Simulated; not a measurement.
**TiO$_{2}$ (Pbca): band-edge transport data**

Consider the following.

```xyz
24
Lattice="5.1696 0.0000 0.0000 0.0000 9.2585 0.0000 0.0000 0.0000 5.5042" Properties=species:S:1:pos:R:3 pbc="T T T"
Ti     0.7124     3.4350     2.2471
Ti     4.4573     5.8235     3.2571
Ti     1.8724     5.8235     4.9992
Ti     3.2972     3.4350     0.5050
Ti     3.2972     1.1942     3.2571
Ti     1.8724     8.0643     2.2471
Ti     4.4573     8.0643     0.5050
Ti     0.7124     1.1942     4.9992
O      2.3988     2.5018     2.1561
O      2.7708     6.7568     3.3481
O      0.1860     6.7568     4.9082
O      4.9836     2.5018     0.5960
O      4.9836     2.1275     3.3481
O      0.1860     7.1311     2.1561
O      2.7708     7.1311     0.5960
O      2.3988     2.1275     4.9082
O      4.2234     0.0944     4.6881
O      0.9463     9.1641     0.8160
O      3.5311     9.1641     1.9361
O      1.6386     0.0944     3.5681
O      1.6386     4.5348     0.8160
O      3.5311     4.7237     4.6881
O      0.9463     4.7237     3.5681
O      4.2234     4.5348     1.9361
```

Calculation: PBE, rigid bands (plane waves, PAW, scalar-relativistic). Condition of this run: functional PBE, cell relaxed with it. How the cell was made: cell and atoms relaxed with PBE.

```json
{
 "band_gap": "2.40 eV",
 "electron conductivity mass (300 K, dilute)": "4.7 (x), 3.9 (y), 0.80 (z) mₑ",
 "hole conductivity mass (300 K, dilute)": "2.1 (x), 1.70 (y), 1.58 (z) mₑ",
 "effective density of states N_c (300 K)": "1.5e20 cm⁻³",
 "effective density of states N_v (300 K)": "5.7e19 cm⁻³",
 "density_of_states_mass_electrons": "3.3 mₑ",
 "density_of_states_mass_holes": "1.73 mₑ",
 "Seebeck coefficient, n-type 1e19 cm⁻³, 300 K": "-427 μV/K",
 "best n-type power factor at 300 K for τ = 10 fs (best axis; densities from 1e16 to 1e21 cm⁻³ tried, whether or not they can be reached)": "16.9 μW/(cm·K²) at 3e20 cm⁻³",
 "Seebeck coefficient, p-type 1e19 cm⁻³, 300 K": "378 μV/K"
}
```

Rigid bands; masses and Seebeck coefficients take one relaxation time τ for all states and one kind of carrier; polarons and phonon drag are left out. Spin-orbit coupling is left out; where it splits the top of the valence band, N_v and the p-type Seebeck coefficient come out somewhat high without it.

TiO2 (Pbca) is not the form stable at room temperature and pressure; it is a metastable, high-pressure, high- or low-temperature or hypothetical form.
